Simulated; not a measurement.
KNbO3 under load (space group Pm-3m), PBEsol with spin-orbit coupling, rigid bands. Condition of this run: hydrostatic pressure 5 GPa (the target of the relaxation). Band gap 1.53 eV, N_c = 2.51e19 cm⁻³ and N_v = 3.94e20 cm⁻³ at 300 K, conductivity masses of 0.449 mₑ (electrons) and 1.96 mₑ (holes). Take k_BT = 0.02585 eV.

### Question
A film of it is 8 nm thick. Estimate the confinement energies in an infinite well.

### Answer
ħ²π²/(2m t²) = 0.376 eV·nm²/(m/mₑ × t²) gives 13.1 meV for electrons and 3.00 meV for holes, so the gap would widen to about 1.55 eV. Finite barriers and nonparabolic bands lower this, and with several valleys or bands the heaviest mass along the normal sets the lowest level, not this average.

### Question
What thermal injection velocity √(2k_BT/πm) limits a ballistic channel?

### Answer
8.03e6 cm/s for electrons and 3.84e6 cm/s for holes, a ratio of √(m_h/m_e) = 2.09, for dilute carriers.

### Question
Find the intrinsic carrier density and the intrinsic Fermi level.

### Answer
n_i = √(N_c N_v) exp(−E_g/2k_BT) = 9.94e19 × exp(−29.59) = 1.4e7 cm⁻³. The level lies (k_BT/2) ln(N_v/N_c) = 36 meV from mid-gap (positive towards the conduction band). Each 0.1 eV added to the gap lowers n_i by a factor of 6.9.

Rigid bands with the computed gap; masses take one relaxation time for all states.

KNbO3 under load (space group Pm-3m): a high-temperature phase held by its symmetry.
